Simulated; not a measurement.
Worked example: zone-centre phonon calculation of H4BrN (P-43m, 6 atoms in the cell).

Method: LDA (PW92), default PAW files made with PBE (plane waves).

```xyz
6
Lattice="4.0121 0.0000 0.0000 0.0000 4.0121 0.0000 0.0000 0.0000 4.0121" Properties=species:S:1:pos:R:3 pbc="T T T"
H      0.5986     0.5986     3.4135
H      0.5986     3.4135     0.5986
H      3.4135     3.4135     3.4135
H      3.4135     0.5986     0.5986
Br     2.0061     2.0061     2.0061
N      0.0000     0.0000     0.0000
```

Reference input (self-consistent single point, DFT, LDA (PW92), plane waves, default PAW files made with PBE): basis.ecutwfc = 420 eV; kpoints.mp_grid.grid = 6 6 6; hamiltonian.xc = lda; hamiltonian.pseudopotentials = {kind: paw} (the program's default PAW files); scf.occupations.method = fixed. This run's input differs from it in these lines:

```diff
@@ -25,6 +25,6 @@
     method: fixed
-output:
-  forces: true
-  eigenvalues: true
-  stress: true
+phonons:
+  method: dfpt
+  dielectric: true
+  rigid_motions: translations
```

Output (repeated stretches shortened):

```
SCF iter   1: F=—  HF=-3133.606384 eV  |F-HF|=—  |Δ(HF+E_count)|=         —  Δρ=7.75e-3  dr2=1.90e-2  ethr=1.77e-3  ⟨swp⟩=5.3  Hψ=4457  notcnv=0  defer=254
all-band conjugate gradients solve this SCF's bands
preconditioner: auto → none
SCF iter   2: F=—  HF=-3133.602510 eV  |F-HF|=—  |Δ(HF+E_count)|=   3.87e-3  Δρ=3.06e-3  dr2=3.56e-3  ethr=1.19e-4  ⟨swp⟩=2.3  Hψ=1876  notcnv=0  defer=258
SCF iter   3: F=—  HF=-3133.601862 eV  |F-HF|=—  |Δ(HF+E_count)|=   6.48e-4  Δρ=1.63e-3  dr2=1.47e-3  ethr=2.23e-5  ⟨swp⟩=2.0  Hψ=1500  notcnv=0  defer=260
   [... lines left out ...]
SCF iter   5: F=—  HF=-3133.601420 eV  |F-HF|=—  |Δ(HF+E_count)|=   1.73e-6  Δρ=3.68e-5  dr2=6.43e-7  ethr=2.46e-8  ⟨swp⟩=2.9  Hψ=1633  notcnv=0  defer=120
SCF iter   6: F=—  HF=-3133.601419 eV  |F-HF|=—  |Δ(HF+E_count)|=   5.08e-7  Δρ=1.29e-5  dr2=5.75e-8  ethr=4.02e-9  ⟨swp⟩=2.9  Hψ=1573  notcnv=0  defer=106
SCF iter   7: F=—  HF=-3133.601419 eV  |F-HF|=—  |Δ(HF+E_count)|=   1.46e-8  Δρ=1.16e-6  dr2=2.37e-10  ethr=3.59e-10  ⟨swp⟩=2.0  Hψ=1213  notcnv=0  defer=106
SCF iter   8: F=-3133.601419 eV  HF=-3133.601419 eV  |F-HF|=1.41e-11  |Δ(HF+E_count)|=  6.09e-11  Δρ=1.38e-7  dr2=1.66e-11  ethr=1.00e-12  ⟨swp⟩=13.6  Hψ=6756  notcnv=0
SCF 1 converged in 8 iterations: F = -3133.601419 eV  dr2 = 1.66e-11
DFPT response loops at Γ: preconditioner auto → none (the input reference at scf.mixing.eps_inf says where Resta's filter doesn't serve); β = 0.50 …
── the response to a field inside a basis, on 6×6×6 k-points: an SCF that follows is theirs, and a resumed run solves both again ──
Crystal: 6 atoms, lattice volume = 64.583 Å³
Bands: 9, of which v1, the nominal top of the filled ones, is band 8 counted from 1 (7 counted from 0)
k-points: 10 of 216 (time reversal used)
Initial density: handed on by an earlier stage of this run
Initial wavefunctions: pseudopotential atomic-orbital guess (no wavefunctions were taken with the density)
Eigensolver: Dense (10 Hₖ)
   [... lines left out ...]
Free energy (F): -3133.601419 eV
Fermi energy:    0.811117 eV
   [... lines left out ...]
        140.12      2             5.0909
        207.92      3             0.0000
        211.02      1             2.2492
   [... 6 lines left out ...]
  optical modes at Γ + LO–TO along q̂ = [0.0000, 0.0000, 1.0000]:
      ω (cm⁻¹)  modes    IR ((D/Å)²/amu)
        140.12      2             5.0909
        207.92      3             0.0000
        211.02      1             2.2492
   [... 6 lines left out ...]
```

The run's two self-consistent cycles took 12 iterations in all.

Summary of the result:
```
Quantity                                                                                                                                                                        Value
----------------------------------------------------------------------------------------  -------------------------------------------------------------------------------------------
Free energy E − TS (on the zero of these files)                                                                                                                         -3133.6014 eV
Top of the valence band (on the code's own zero)                                                                                                                              0.81 eV
Gap on the k-point mesh                                                                                                                                                       3.89 eV
Zone-centre frequencies (cm⁻¹; negative means imaginary)                                  0, 0, 0, 140, 140, 140, 208, 208, 208, 1331, 1331, 1331, 1627, 1627, 3158, 3200, 3200, 3200
ε∞ at this k-point mesh, which may be far from converged in small-gap cells (xx, yy, zz)                                                                             3.17, 3.17, 3.17
Born charges at this mesh (mean of the diagonal, e)                                                                                 H 0.57, H 0.57, H 0.57, H 0.57, Br -1.24, N -1.04
```

The starting cell comes from a database of computed structures (which also holds hypothetical and non-ambient phases and stackings), without a prior relaxation at this level. A force of 0.47 eV/Å is left on each hydrogen, so the frequencies, above all those of the N–H stretches, aren't those of the LDA minimum. Its lattice was rescaled by up to half a per cent. The frequencies listed for the zone centre hold no LO-TO term.

Keys are those of the program.
